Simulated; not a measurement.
Starting geometry of a relaxation of a model of amorphous Se96, as a machine-learned potential (CHGNet) left it. It is a model cell: composition and starting density were chosen by hand, and all elements were melted together.

```
CELL_PARAMETERS angstrom
     14.23751     0.00000     0.00000
      0.00000    14.23751     0.00000
      0.00000     0.00000    14.23751
ATOMIC_POSITIONS crystal
  Se 0.42457 0.57103 0.31004
  Se 0.19543 0.81175 0.61456
  Se 0.81931 0.94803 0.73071
  Se 0.00887 0.00495 0.88109
  Se 0.12474 0.74637 0.92326
  Se 0.11698 0.57300 0.70042
  Se 0.53117 0.73412 0.21593
  Se 0.26718 0.61742 0.28061
  Se 0.45621 0.92849 0.08229
  Se 0.96688 0.47137 0.08326
  Se 0.60821 0.68089 0.81504
  Se 0.38048 0.28442 0.04388
  Se 0.51161 0.90077 0.92538
  Se 0.40465 0.82270 0.30272
  Se 0.63004 0.10854 0.83541
  Se 0.31483 0.74014 0.51969
  Se 0.65960 0.63120 0.56522
  Se 0.36378 0.41671 0.14235
  Se 0.03609 0.15984 0.27580
  Se 0.95011 0.24336 0.94430
  Se 0.78978 0.46156 0.23727
  Se 0.94883 0.44864 0.81768
  Se 0.34419 0.43071 0.61925
  Se 0.60853 0.24039 0.73209
  Se 0.36337 0.89948 0.53920
  Se 0.26774 0.76977 0.76189
  Se 0.01850 0.68625 0.62594
  Se 0.15770 0.06170 0.54053
  Se 0.84502 0.98177 0.51684
  Se 0.81774 0.34643 0.75247
  Se 0.55751 0.96407 0.47085
  Se 0.78286 0.28786 0.55415
  Se 0.72367 0.75047 0.91389
  Se 0.29573 0.48681 0.38011
  Se 0.87244 0.10248 0.89984
  Se 0.03602 0.53212 0.22451
  Se 0.09500 0.10400 0.77507
  Se 0.88820 0.40443 0.36017
  Se 0.48404 0.18812 0.83172
  Se 0.44103 0.55823 0.65464
  Se 0.34452 0.02356 0.77131
  Se 0.86855 0.69158 0.05304
  Se 0.53623 0.76405 0.38380
  Se 0.58540 0.42660 0.90678
  Se 0.71087 0.23661 0.05239
  Se 0.13042 0.40025 0.27116
  Se 0.59834 0.49984 0.65227
  Se 0.14730 0.32705 0.71296
  Se 0.68119 0.88456 0.64025
  Se 0.99173 0.85530 0.43162
  Se 0.26272 0.43682 0.77824
  Se 0.47617 0.74067 0.89847
  Se 0.73465 0.47343 0.96719
  Se 0.05546 0.71439 0.37332
  Se 0.51309 0.52555 0.02124
  Se 0.71007 0.07161 0.08648
  Se 0.41126 0.26725 0.37691
  Se 0.87086 0.67006 0.88747
  Se 0.64986 0.05975 0.37295
  Se 0.33885 0.43339 0.97650
  Se 0.72437 0.49916 0.48465
  Se 0.29126 0.26758 0.76982
  Se 0.12765 0.67607 0.07549
  Se 0.50991 0.37816 0.45678
  Se 0.23661 0.13090 0.18387
  Se 0.82870 0.25170 0.39721
  Se 0.88258 0.08451 0.27289
  Se 0.82389 0.83332 0.43593
  Se 0.98245 0.07997 0.13957
  Se 0.10448 0.17625 0.92741
  Se 0.99417 0.81705 0.17832
  Se 0.21348 0.12314 0.39556
  Se 0.96313 0.60990 0.48159
  Se 0.11210 0.43395 0.00613
  Se 0.22208 0.00199 0.08041
  Se 0.66474 0.59669 0.05605
  Se 0.10072 0.52397 0.53942
  Se 0.87575 0.86742 0.05338
  Se 0.58838 0.13513 0.50952
  Se 0.26045 0.76115 0.02211
  Se 0.10263 0.31635 0.12790
  Se 0.20316 0.22223 0.53136
  Se 0.55331 0.11691 0.03754
  Se 0.43473 0.90713 0.69082
  Se 0.80586 0.78548 0.68282
  Se 0.59251 0.89294 0.17036
  Se 0.59779 0.20834 0.17385
  Se 0.96578 0.95103 0.62557
  Se 0.91692 0.25204 0.64746
  Se 0.41628 0.13122 0.47100
  Se 0.67250 0.55149 0.32321
  Se 0.84606 0.88048 0.21854
  Se 0.86016 0.49895 0.68984
  Se 0.62422 0.38051 0.33582
  Se 0.25647 0.97477 0.24347
  Se 0.24510 0.91189 0.84818
```

Method: PBE-D3(BJ), scalar-relativistic without spin-orbit coupling, PAW (unnamed code default set, large-core Se) (plane waves to 420 eV). Sampling: the zone centre alone; Fermi-Dirac width 0.05 eV; no spin polarisation. The cell may change its volume and shape.

Bonds are counted up to Se-Se 2.76 Å.

**Question.** What does the relaxation do?

**Answer.** The energy falls by 299 meV/atom in 94 steps, and the largest force component goes from 1.87 to 0.027 eV/Å. Self-consistency was reached. The volume changes by -8.1 %, to 2652.4 Å³ (the energy change holds a step of up to some meV/atom where a fresh plane-wave basis is taken at the new cell). Stress components of up to 0.0 GPa stay. Mean coordination at one set of cut-offs (metal atoms count anions alone where O, N, F or Cl are present): Se 2.08 to 2.12.

**Question.** Which 6 atoms move most, and how (Å, apart from the cell's own change and a common shift)?

**Answer.** 
```csv
atom,dx,dy,dz
Se31,1.67,-1.51,-1.63
Se46,1.98,-1.36,-0.58
Se7,-1.54,-0.48,-1.64
Se45,1.60,1.18,1.09
Se83,1.71,1.29,-0.69
Se85,-1.90,-0.68,0.76
```
